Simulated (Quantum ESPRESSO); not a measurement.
Input and output of a self-consistent single point for a (001) slab of KCl (cut from a parent of space group no. 225; 4 atoms in the cell) (Quantum ESPRESSO).

Computed with PBE, PseudoDojo standard norm-conserving (PBE) pseudopotentials (plane waves; Quantum ESPRESSO).

The change in words: vacuum of 6 angstrom (first run: 14 Å); tstress: true → default; tefield: default → true; dipfield: default → true; edir: default → 3; emaxpos: default → 0.97; eopreg: default → 0.05; and 1 further keys. Reference geometry:
```yaml
crystal:
  lattice:
    - [4.43436, 0.00000, 0.00000]
    - [-4.43436, 4.43436, 0.00000]
    - [0.00000, 0.00000, 17.13550]
  atoms:
    - { symbol: Cl, position: [0.00000, 0.50000, 0.59149] }
    - { symbol: Cl, position: [0.00000, 0.00000, 0.40851] }
    - { symbol: K, position: [0.00000, 0.00000, 0.59149] }
    - { symbol: K, position: [0.00000, 0.50000, 0.40851] }
```

Reference input (self-consistent single point, DFT, PBE, plane waves, PseudoDojo standard norm-conserving (PBE) pseudopotentials): ecutwfc = 75 Ry; occupations = smearing; smearing = fd; degauss = 0.00147 Ry; mixing_mode = local-TF; potentials = {Cl: Cl.upf, K: K.upf}; K_POINTS = automatic 4 4 1 0 0 0; conv_thr = 1e-08 Ry; mixing_beta = 0.3. This run's input differs from it in these lines:

```diff
@@ -6,3 +6,4 @@
    tprnfor = .true.
-   tstress = .true.
+   tefield = .true.
+   dipfield = .true.
 /
@@ -16,2 +17,6 @@
    degauss = 0.00147
+   edir = 3
+   emaxpos = 0.970
+   eopreg = 0.05
+   eamp = 0.0
 /
@@ -26,6 +31,6 @@
 ATOMIC_POSITIONS crystal
-Cl    0.00000000    0.50000000    0.59149100
-Cl    0.00000000    0.00000000    0.40850900
-K     0.00000000    0.00000000    0.59149100
-K     0.00000000    0.50000000    0.40850900
+Cl    0.00000000    0.50000000    0.67161000
+Cl    0.00000000    0.00000000    0.32839000
+K     0.00000000    0.00000000    0.67161000
+K     0.00000000    0.50000000    0.32839000
 K_POINTS automatic
@@ -35,3 +40,3 @@
   -4.43435900     4.43435900     0.00000000
-   0.00000000     0.00000000    17.13549600
+   0.00000000     0.00000000     9.13548700
```

The program printed (abridged):

```
     Self-consistent Calculation

     iteration #  1     ecut=    75.00 Ry     beta= 0.30

     Threshold (ethr) on eigenvalues was too large:
     Diagonalizing with lowered threshold

     Adding external electric field

     Computed dipole along edir(3) :
        Dipole                0.0650 Ry au,          0.1653 Debye
        Dipole field          0.0007 Ry au,

        Potential amp.       -0.0221 Ry
        Total length         16.4004 bohr

     total energy              =    -186.41516539 Ry
     estimated scf accuracy    <       0.21283889 Ry

     iteration #  2     ecut=    75.00 Ry     beta= 0.30

   [... lines left out ...]
        Dipole                0.0036 Ry au,          0.0092 Debye
        Dipole field          0.0000 Ry au,

        Potential amp.       -0.0012 Ry
        Total length         16.4004 bohr

     total energy              =    -186.37322140 Ry
     estimated scf accuracy    <       0.00000002 Ry

     iteration # 16     ecut=    75.00 Ry     beta= 0.30

     Adding external electric field

     Computed dipole along edir(3) :
        Dipole                0.0037 Ry au,          0.0093 Debye
        Dipole field          0.0000 Ry au,

        Potential amp.       -0.0012 Ry
        Total length         16.4004 bohr
     End of self-consistent calculation

     the Fermi energy is     2.4318 ev

!    total energy              =    -186.37322140 Ry
     estimated scf accuracy    <          3.5E-09 Ry
     smearing contrib. (-TS)   =       0.00000000 Ry
     internal energy E=F+TS    =    -186.37322140 Ry

     electric field correction =       0.00000014 Ry

     convergence has been achieved in  16 iterations

     Forces acting on atoms (cartesian axes, Ry/au):

     atom    1 type  1   force =     0.00000017   -0.00000004    0.00309744
     atom    2 type  1   force =     0.00000008    0.00000041   -0.00297185
     atom    3 type  2   force =    -0.00000003    0.00000005   -0.00083848
     atom    4 type  2   force =    -0.00000022   -0.00000041    0.00071289

     Total force =     0.004431     Total SCF correction =     0.000126

   JOB DONE.
```

The run converged in 16 iterations. Against the reference run the free energy stays essentially unchanged (within 1 meV/atom), the largest force goes from 0.069 to 0.080 eV/Å and the gap on the mesh goes from 4.893 to 4.524 eV. The slab's two faces are equivalent by symmetry, so its true dipole is zero: the small dipole printed with the dipole correction on, and the unequal forces on the two faces, are numerical artefacts. The change in the largest force is partly such an artefact too.

The starting cell has typed, rounded lattice constants, without a prior relaxation at this level. The slab is cut from that crystal, and its faces are unrelaxed. Its lattice was rescaled by up to half a per cent. Spin polarisation is off, which suits closed-shell KCl; a gap of a slab can lie between surface states.

Cost on one core of a shared machine: roughly 90 s.
